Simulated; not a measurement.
Consider F vacancy in CaSnF6 (R-3), charge state +1. The step: one F atom jumps into the vacancy from a nearby F site; the atom moves 2.50 Å along (-0.18, -0.28, 0.14) of the unit cell; the moving atom starts with neighbours Ca at 2.42; Sn at 1.96 Å and ends with Ca at 2.41; Sn at 1.96 Å. A PBE band (plane-wave PAW, the Γ point alone, 96 host sites, 63 SCF runs with any check of the saddle's order, static, no finite-size correction) gives a forward barrier of 0.13 eV. The check of the saddle point's order was inconclusive. The charge state is imposed; whether it is stable for some Fermi level was not computed. Forms of the defect that were not tried may lie lower.

Single points at the band's start and saddle point can refine it. Rough cost of one point, in units of the band's mean SCF on the same machine:

```
Level                                                     Cost of one point
--------------------------------------------------------  -----------------
PBE, a 2×2×2 k-point mesh shifted by half a step along c            about 7
r2SCAN at 500 eV, the Γ point alone                                 about 2
```

Which of these move the barrier by more than 0.1 eV, and how far does each move it?

Not one does. PBE, a 2×2×2 k-point mesh shifted by half a step along c: 0.00 eV; r2SCAN at 500 eV, the Γ point alone: +0.02 eV. Each functional is compared with PBE at the same k-points.

The program is a first-principles code.
